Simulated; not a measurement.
Results of LDA (PAW) for MgCl₂ (R-3m, No. 166).

Numerical settings: plane-wave cutoff 500 eV, 12×12×12 k mesh, gaussian smearing 0.02 eV, scalar-relativistic PAW data made under PBE.

Computed at the level's own relaxed cell.

Question: What does this level give for the volume per atom, equilibrium lattice constant a, lattice parameter c and band gap?

Answer: 
- volume per atom: 20.94 Å³/atom
- equilibrium lattice constant a: 3.568 Å
- lattice parameter c: 17.097 Å
- band gap: 5.36 eV (on the SCF k mesh)

Measured, for comparison: band gap 7.5 eV (temperature not stated, not corrected to a static lattice; as tabulated in Aguado et al. (1999), arXiv:cond-mat/9901145). Computed (rounded) less measured: band gap -2.14 eV.

Note: the relaxation could not lower the start's symmetry, so the cell can be a saddle point above a distorted one.

Static lattice: no zero-point or thermal effects.
